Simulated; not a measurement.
Step 1 of the relaxation of C on the N site + O on the N site in zinc-blende AlN, charge +1: positions (Å) and forces (eV/Å). All values below come from PBE, PAW (plane waves to 420 eV). 2×2×2 shifted k-points, spin-polarised from a moment of 1 μB. The relaxation began from the geometry relaxed at the charge before, with small random moves.

```
64
Lattice="8.8062 0.0000 0.0000 0.0000 0.0000 -8.8062 0.0000 8.8062 0.0000" Properties=species:S:1:pos:R:3:forces:R:3 pbc="T T T"
Al     0.0260     0.0179     0.0289   -0.6344   -0.2802   -0.6855
Al    -0.0890     2.2666    -2.1412    0.0488   -0.7752   -0.6681
Al     2.2105     2.2144    -0.0282    1.0346   -0.5538    1.0390
Al     2.2209    -0.0022    -2.1373    0.3408   -0.5076   -0.7948
C      1.1008     3.3172    -1.0859   -0.2577   -0.6618   -0.6570
O      1.1088     1.0649    -3.3033   -0.2087    0.3475   -0.1662
N      3.3301     1.1074    -1.1322   -0.5356   -0.2318    0.7283
N      3.3417     3.2843    -3.2996   -1.1040    0.3677   -0.4921
Al     0.0250     4.3778     0.0006   -1.1739    1.5479    1.1162
Al     0.0058     6.5974    -2.1994   -0.2060    0.3860    0.1812
Al     2.2034     6.6006     0.0066    0.0154    0.0116   -0.0367
Al     2.1768     4.4073    -2.2286    1.4823    0.6583   -0.2868
N      1.1171     7.6990    -1.1273   -0.3896    0.4855    0.5843
N      1.1174     5.5450    -3.2946   -0.5278   -0.6089   -0.2204
N      3.3208     5.5388    -1.1070   -0.4442   -0.6277    0.1099
N      3.2877     7.7242    -3.3085   -0.0883    0.0896    0.2210
Al    -0.0693    -0.0328    -4.4323    0.6198    0.0231   -0.0691
Al     0.0012     2.2126    -6.6150   -0.2499    0.0724    0.3009
Al     2.2375     2.2393    -4.4660   -0.1199    0.2177    0.5072
Al     2.2050     0.0034    -6.6034    0.1122   -0.0868    0.0200
N      1.0758     3.3252    -5.4989    0.3105   -0.3011    0.3068
N      1.1031     1.1141    -7.6997    0.1977    0.0319   -0.0478
N      3.2947     1.0971    -5.4859   -0.0734    0.1391   -0.3607
N      3.3213     3.3033    -7.6858   -0.2666   -0.0888   -0.2260
Al    -0.0181     4.4381    -4.3734    0.0598   -0.4267   -0.3707
Al     0.0017     6.6142    -6.6015   -0.1274   -0.0431   -0.0824
Al     2.1975     6.6056    -4.4082    0.4409    0.3477   -0.0834
Al     2.2064     4.4063    -6.6136   -0.0943    0.1856    0.0781
N      1.0987     7.7218    -5.4945   -0.1316    0.1405    0.0958
N      1.1022     5.5285    -7.6840   -0.0138   -0.1856   -0.1761
N      3.3032     5.5072    -5.5056   -0.1231   -0.0598    0.1245
N      3.2987     7.7093    -7.7046   -0.0099    0.1616    0.0145
Al     4.4101    -0.0034     0.0098    0.0620    0.0607    0.0003
Al     4.3719     2.2194    -2.1873    1.2590   -0.1658   -0.2524
Al     6.5716     2.2243     0.0094    0.2994   -0.1503   -0.0264
Al     6.5787    -0.0341    -2.1921    0.1044    0.7117   -0.3882
N      5.5071     3.3064    -1.0974   -0.2004    0.2703   -0.1235
N      5.4993     1.1042    -3.3012   -0.2647   -0.2010    0.2641
N      7.6627     1.1082    -1.1210    0.5373   -0.3760    0.6143
N      7.6859     3.2624    -3.3143    0.1268    0.8893   -0.0914
Al     4.3941     4.4041     0.0020    0.2540    0.1898   -0.0851
Al     4.4082     6.6160    -2.1943   -0.0782    0.0856   -0.4451
Al     6.5995     6.6090     0.0006    0.0026    0.0576    0.2728
Al     6.6350     4.4298    -2.1854   -0.8409   -0.4111   -0.2437
N      5.5072     7.7078    -1.1004   -0.2400   -0.0842    0.2604
N      5.5021     5.5204    -3.3047    0.1698   -0.1892    0.1027
N      7.6807     5.5337    -1.1030    0.6487   -0.2071    0.0981
N      7.7130     7.7260    -3.2996   -0.0724   -0.3990    0.1840
Al     4.4037     0.0094    -4.4035    0.0833   -0.1690    0.2436
Al     4.4118     2.2129    -6.5995    0.0033   -0.2224   -0.0043
Al     6.5629     2.1899    -4.3907    0.2956    0.0066   -0.2352
Al     6.6094     0.0041    -6.6052   -0.1089   -0.0598    0.0211
N      5.4992     3.3081    -5.4997    0.0873   -0.0733   -0.0235
N      5.5085     1.1060    -7.6983   -0.2153   -0.0590    0.0545
N      7.7119     1.1030    -5.4890   -0.0533    0.2428   -0.1208
N      7.6857     3.3075    -7.6769    0.1536   -0.1638   -0.3571
Al     4.4151     4.4131    -4.4155    0.0160    0.1768    0.2137
Al     4.4022     6.6041    -6.6025    0.1078    0.1119   -0.0104
Al     6.6030     6.6037    -4.4040   -0.1192    0.1791   -0.0796
Al     6.6022     4.4078    -6.5973   -0.1034    0.2591   -0.0275
N      5.5017     7.7173    -5.4981    0.0399   -0.0710   -0.1065
N      5.5002     5.5138    -7.7064    0.0383   -0.0964    0.0970
N      7.7070     5.5129    -5.5031   -0.0373    0.0548    0.1917
N      7.7048     7.7159    -7.7062    0.1620    0.0274   -0.0013
```

The cell's energy here lies 0.62 eV above the relaxed end, reached after 8 steps.
